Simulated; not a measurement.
## How the enthalpy of formation of InSb (model structure, within 0.1 Å of Fm-3m, No. 225, 8 atoms in the cell) moves with the method

No measured value is used here.

```csv
level (code),value (eV/atom)
PBE,0.017
PBEsol,0.003
PBE-D3(BJ),[?]
```

Question: Fill in the missing entries.

Answer: 
- PBE-D3(BJ), value (eV/atom): 0.011

Density-functional levels without +SOC have no spin–orbit coupling, which shifts binding energies of heavy elements. Each level is taken at its own relaxed cell. The program's density-functional and Hartree–Fock values are scalar-relativistic unless marked +SOC, with PAW data made under PBE.

A model structure was made by putting elements into a prototype or built by hand; it is no filed structure, need not be a known phase, and can be a saddle point held by its symmetry.
